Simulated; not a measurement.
**Convergence study of the plane-wave cutoff for CdF2 (I4mm, 3 atoms in the cell)**

```
CdF2
1.0
    0.00000     2.68691     2.68691
    2.68691     0.00000     2.68691
    2.68691     2.68691     0.00000
Cd F
1 2
Direct
  0.00930   0.00930   0.99070
  0.25000   0.25000   0.25000
  0.75000   0.75000   0.75000
```

Method: PBEsol, default PAW files made with PBE (plane waves).

Base settings: basis.ecutwfc = 420 eV; kpoints.mp_grid.grid = 8 8 8; hamiltonian.xc = pbesol; hamiltonian.pseudopotentials = {kind: paw} (the program's default PAW files); scf.occupations.method = fermi_dirac; scf.occupations.width = 0.02 eV.

The second cell is the first with its lattice scaled by 0.98.

The mesh stays at the base's, so the ladder's end is converged at best in this setting alone.

The first pressure column holds the program's estimate of the finite-basis (Pulay) stress, which hides part of the cutoff error; the other is without it.

Only quantities that move along the ladder and can be compared are tabulated.

The count of work is k-points × plane waves × bands × iterations; it is no time. 

The starting cell has typed, rounded lattice constants, without a prior relaxation at this level. Its lattice was rescaled by up to half a per cent. One atom was moved a little off its site on purpose.

```csv
basis.ecutwfc,free energy less the last step's (meV/atom),energy of the compressed cell less the first (meV/atom),pressure (GPa),pressure without the Pulay estimate (GPa),largest difference of a force vector from the last step's (eV/Å),count of work / last
170 eV,27440.03,45.72,21.21,-1134.35,1.417,0.077
190 eV,15119.97,44.14,-5.18,-715.68,0.610,0.16
210 eV,8191.29,90.95,-5.02,-437.18,0.046,0.12
230 eV,4469.75,-9.64,-5.94,-265.57,0.001,0.14
250 eV,2450.17,-37.14,-5.87,-160.26,0.060,0.14
295 eV,574.79,20.10,0.32,-46.38,0.074,0.20
335 eV,143.40,22.98,0.62,-13.59,0.005,0.20
380 eV,26.86,20.92,0.73,-2.55,0.000,0.24
420 eV,5.82,21.06,0.76,0.05,0.001,0.27
460 eV,2.19,21.14,0.76,0.66,0.000,0.33
505 eV,1.76,21.12,0.75,0.74,0.000,0.35
565 eV,1.42,21.10,0.75,0.72,0.000,0.45
630 eV,1.09,21.09,0.75,0.73,0.000,0.51
735 eV,0.89,21.07,0.74,0.72,0.000,0.66
840 eV,0.42,21.06,0.74,0.71,0.000,0.77
1010 eV,0.00,21.06,0.74,0.74,0.000,1.0
```

Coarsest basis.ecutwfc that holds the pressure without the Pulay estimate within 0.5 GPa of the last step, with all finer ones: 460 eV, at 0.33 of the last step's count of work; the step before is off by 0.69 GPa.

Coarsest basis.ecutwfc that holds the forces within 0.01 eV/Å of the last step, with all finer ones: 335 eV, at 0.20 of the last step's count of work; the step before is off by 0.074 eV/Å.

Coarsest basis.ecutwfc that holds the energy of the compressed cell less the first within 0.5 meV/atom of the last step, with all finer ones: 380 eV, at 0.24 of the last step's count of work; the step before is off by 1.9 meV/atom.

The energy difference between the two cells stays within 1 meV/atom of the last step's from 380 eV on, the total only from 735 eV on: much of the error is common to both cells and cancels.

At the lowest cutoff the pressure without the Pulay estimate lies 1140 GPa under the last step's, the usual sign of Pulay stress in an incomplete plane-wave basis.

Left out of this page: 1 run of the series unsound by tests on forces, stress, charge or solver warnings.

Keys are those of the program.
